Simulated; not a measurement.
Step 2 of the relaxation of Hf on the Li site in ferroelectric LiNbO3, charge +2: positions (Å) and forces (eV/Å). These are PBE, PAW (plane waves to 420 eV) values and carry that method's errors. 2×2×2 Γ-centred k-points, spin-polarised from a moment of 1 μB. The relaxation began from the geometry relaxed at charge +3, with small random moves. The electron added to reach +2 goes into conduction-band states and leaves almost no moment on Hf, so this is not a level bound at the dopant.

```
120
Lattice="-5.1906 8.9903 0.0000 10.3811 0.0000 0.0000 0.0000 0.0000 -14.0147" Properties=species:S:1:pos:R:3:forces:R:3 pbc="T T T"
Hf     0.0056    -0.0046    -3.0763   -0.1280    0.0740   -0.0290
Li     0.0061    -0.0055   -10.0652   -0.0007    0.0283   -0.0203
Li     2.5708     1.4653    -5.4200    0.0357    0.0040    0.0083
Li     2.6122     1.5118   -12.3925   -0.0122   -0.0025   -0.0088
Li    -0.0037     2.9920    -0.7394    0.0618   -0.0322    0.0128
Li     0.0208     3.0074    -7.7933   -0.0082   -0.0231    0.0192
Nb     0.0002     0.0052    -7.0100    0.0247    0.0518    0.1034
Nb     0.0077    -0.0160   -13.9475   -0.0010    0.0183   -0.0996
Nb     2.7547     1.5216    -2.3378    0.0718    0.0851   -0.2917
Nb     2.5756     1.4958    -9.3415    0.0493    0.0608   -0.0571
Nb     0.0852     3.1146    -4.7473   -0.3080    0.1080   -0.0737
Nb     0.0155     3.0126   -11.6572   -0.0448   -0.0287   -0.1298
O      1.9215     0.0179    -3.8024   -0.1354    0.1807    0.0500
O      3.2438     0.0403   -10.7817    0.0095    0.0045    0.0160
O      1.5922     0.1663    -8.4538   -0.0578   -0.0557    0.0619
O      3.6272     0.1527    -1.4260    0.0250   -0.1084    0.0757
O      0.9350     1.2216    -1.5658    0.1050   -0.0250   -0.0207
O      4.2585     1.2839    -8.4463   -0.0164    0.0033   -0.0046
O     -0.6411     1.5312   -13.1610   -0.0839    0.1980    0.1920
O      0.6320     1.5352    -6.0865    0.0549   -0.1158   -0.0841
O      1.0182     1.6708   -10.7836    0.0497   -0.0316    0.0402
O      4.1663     1.6746    -3.7700   -0.1575   -0.1449    0.1776
O      1.6251     2.7886    -3.7707    0.2623   -0.0713    0.1861
O      3.5440     2.7873   -10.7703   -0.0278   -0.0188    0.0118
O      1.9572     3.0267    -8.4435   -0.0001   -0.0020    0.0111
O      3.2587     3.0232    -1.4096    0.0311    0.1624    0.1339
O     -1.5961     3.1638    -6.1140    0.0580    0.0457    0.0996
O      1.5784     3.1601   -13.1292   -0.0297    0.0117    0.0652
O     -0.9320     4.2939   -13.1053    0.0596   -0.0116    0.0682
O      0.9470     4.2837    -6.1269   -0.0781   -0.0535    0.0858
Li     5.2091    -0.0446    -3.0395    0.0006   -0.0137   -0.0144
Li     5.1960     0.0148   -10.0870   -0.0051    0.0018    0.0018
Li     7.8480     1.4893    -5.4004   -0.0443    0.0248   -0.0354
Li     7.7886     1.5107   -12.3958   -0.0039    0.0092   -0.0062
Li     5.1949     3.0002    -0.5817    0.0024    0.0007   -0.0220
Li     5.1929     2.9933    -7.8339    0.0290   -0.0009   -0.0003
Nb     5.1444     0.0328    -7.0444    0.0899    0.1130   -0.1438
Nb     5.1906    -0.0144   -13.9630    0.0083   -0.0434   -0.0137
Nb     7.6762     1.6330    -2.3460   -0.1249   -0.1616   -0.1937
Nb     7.8072     1.4785    -9.3448    0.0677    0.0638    0.0175
Nb     5.1923     2.9954    -4.7598    0.0594    0.0126   -0.3605
Nb     5.1954     3.0014   -11.6406    0.0519   -0.0512   -0.0049
O      7.1614     0.0255    -3.7728   -0.0565    0.0916    0.0542
O      8.4409     0.0495   -10.7780   -0.0097   -0.0203   -0.0007
O      6.7959     0.1852    -8.4401   -0.0778   -0.0399    0.0470
O      8.8567     0.2298    -1.5739    0.0266   -0.2146    0.1445
O      6.1135     1.3102    -1.4015    0.1196   -0.0021   -0.0866
O      9.4537     1.2939    -8.4351   -0.0830    0.0301   -0.1532
O      4.5606     1.5328   -13.1020   -0.0133   -0.0214    0.0073
O      5.8349     1.5299    -6.0921   -0.0435   -0.0078    0.0702
O      6.2124     1.6738   -10.7709   -0.0238    0.0256   -0.0153
O      9.4035     1.6335    -3.8152   -0.0314    0.0893   -0.0377
O      6.8412     2.7992    -3.7598    0.1410   -0.0884    0.0733
O      8.7415     2.7866   -10.7906    0.0193   -0.0069   -0.0065
O      7.1515     3.0455    -8.4471   -0.0177   -0.0424   -0.0580
O      8.4438     3.0572    -1.4455    0.0426    0.2270    0.1986
O      3.5939     3.1623    -6.0915    0.0541    0.0478    0.0110
O      6.7851     3.1832   -13.1106   -0.0451   -0.0169    0.0559
O      4.2412     4.2748   -13.1035    0.0440    0.0205    0.0020
O      6.1355     4.2750    -6.1033   -0.1185   -0.0245    0.0921
Li    -2.5515     4.5544    -3.0400    0.0014   -0.0489   -0.0080
Li    -2.5967     4.4865   -10.0920    0.0082   -0.0033    0.0089
Li    -0.0040     5.9797    -5.4634   -0.0039    0.0311   -0.0004
Li     0.0039     5.9938   -12.3713   -0.0020    0.0061   -0.0113
Li    -2.6106     7.4581    -0.7195    0.0176    0.0689   -0.0289
Li    -2.6094     7.4783    -7.7811    0.0071   -0.0150    0.0195
Nb    -2.6030     4.4321    -7.0490    0.0713    0.0085   -0.0983
Nb    -2.5827     4.5210   -13.9598    0.0704   -0.2027   -0.1337
Nb     0.0040     5.9890    -2.2946   -0.0320   -0.0040   -0.0628
Nb     0.0095     5.9975    -9.3190   -0.0395    0.0021   -0.0651
Nb    -2.5219     7.3725    -4.7351   -0.1096   -0.0934   -0.3127
Nb    -2.5793     7.4862   -11.6437   -0.0325    0.0494   -0.0543
O     -0.6476     4.5558    -3.7748    0.0572   -0.0764   -0.0809
O      0.6520     4.5363   -10.7684    0.0004    0.0078    0.0127
O     -1.0029     4.6773    -8.4318   -0.0039   -0.0188    0.0462
O      1.0291     4.6672    -1.4367   -0.0610   -0.0216   -0.0340
O     -1.6594     5.7856    -1.4286    0.0309   -0.0126   -0.0370
O      1.6580     5.7882    -8.4302    0.0361    0.0032    0.0550
O     -3.2403     6.0562   -13.1122   -0.0798    0.0614    0.0042
O     -1.9690     6.0366    -6.1139   -0.0100   -0.0021    0.0672
O     -1.5870     6.1645   -10.7656    0.0385   -0.0261    0.0250
O      1.5858     6.1630    -3.7772   -0.0854   -0.0769    0.0636
O     -0.9326     7.2854    -3.7783    0.2379   -0.0368    0.1520
O      0.9452     7.2896   -10.7670   -0.0462   -0.0055    0.0447
O     -0.6446     7.5303    -8.4301    0.0077    0.0069    0.0230
O      0.6511     7.5349    -1.4448   -0.0117    0.0958    0.0646
O     -4.1917     7.6813    -6.0986    0.0446   -0.0071    0.0097
O     -1.0033     7.6499   -13.0943   -0.0214    0.0043    0.0323
O     -3.5246     8.7900   -13.1293    0.0524   -0.0458    0.0144
O     -1.6423     8.7932    -6.1017   -0.1690   -0.0571    0.1074
Li     2.5402     4.5251    -3.0276    0.0511   -0.0281   -0.0201
Li     2.6105     4.4950   -10.0931    0.0028    0.0033    0.0045
Li     5.1879     6.0120    -5.4112   -0.0079    0.0215   -0.0138
Li     5.1839     5.9777   -12.3944   -0.0037    0.0102    0.0206
Li     2.5820     7.5059    -0.7301    0.0309    0.0002   -0.0296
Li     2.5871     7.5083    -7.7697    0.0095    0.0166   -0.0307
Nb     2.6595     4.5142    -7.0477   -0.0145   -0.0725   -0.1019
Nb     2.5849     4.5180   -13.9655    0.0234   -0.0518   -0.0918
Nb     5.1514     5.8355    -2.3618    0.0124   -0.2829   -0.1740
Nb     5.2029     6.0206    -9.3419    0.0028   -0.0808   -0.0455
Nb     2.4608     7.4986    -4.7467   -0.0039   -0.0133   -0.0342
Nb     2.5870     7.4956   -11.6511    0.0305    0.0026   -0.0169
O      4.5426     4.5403    -3.7709   -0.0206    0.1182    0.1727
O      5.8375     4.5381   -10.7700   -0.0032    0.0108   -0.0094
O      4.1749     4.6611    -8.4456    0.0197    0.0385   -0.0047
O      6.2008     4.6435    -1.4062   -0.0201    0.0832   -0.0391
O      3.5271     5.7715    -1.4263   -0.1292   -0.0090    0.0917
O      6.8334     5.7854    -8.4436   -0.0195    0.0141    0.0124
O      1.9374     6.0421   -13.0955   -0.0183    0.0258    0.0533
O      3.2470     6.0126    -6.0958    0.0270    0.1323    0.0138
O      3.6064     6.1716   -10.7891    0.0075   -0.0274    0.0496
O      6.7837     6.1773    -3.7569   -0.0012    0.0486    0.0109
O      4.2662     7.3116    -3.8056   -0.0173    0.0796   -0.0230
O      6.1309     7.2780   -10.7750    0.0078    0.0214    0.0238
O      4.5362     7.5308    -8.4476    0.0058    0.0600    0.0249
O      5.7731     7.5704    -1.5567   -0.0028    0.0996    0.0934
O      1.0037     7.6653    -6.1180    0.1858   -0.0744    0.0942
O      4.1829     7.6457   -13.1274    0.0043    0.0173   -0.0506
O      1.6702     8.7749   -13.1193    0.0405    0.0071   -0.0159
O      3.5526     8.7817    -6.0970   -0.0419   -0.0748   -0.0073
```

The cell's energy here lies 0.094 eV above the relaxed end, reached after 10 steps.
